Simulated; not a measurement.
## Gold tubes

Levels: PBE (plane waves to 420 eV, PAW). Each body is periodic along its axis alone, with about 11 Å of vacuum beside it. Hypothetical models, rolled from the flat sheet. Each keeps the symmetry and period of its start, and lower forms weren't sought. Values not marked SOC lack spin–orbit coupling.

```tsv
body	diameter (Å)	energy over the flat sheet (meV/atom)	ideal conductance (e²/h)	work function (eV)	stiffness (nN)
(1) (5,0)	4.90	+249	10	5.69	71
(2) (6,0)	5.56	+162	10	5.31	120
(3) (4,4)	6.31	+147	–	5.37	120
(4) (7,0)	6.40	+165	14	5.35	93
(5) (8,0)	7.28	+96	–	5.50	160
(6) (5,5)	7.74	___	___	___	___
```

Task: What belongs in the gaps?

Result: 
- (6) (5,5), energy over the flat sheet (meV/atom): +98
- (6) (5,5), ideal conductance (e²/h): 18
- (6) (5,5), work function (eV): 5.34
- (6) (5,5), stiffness (nN): 130
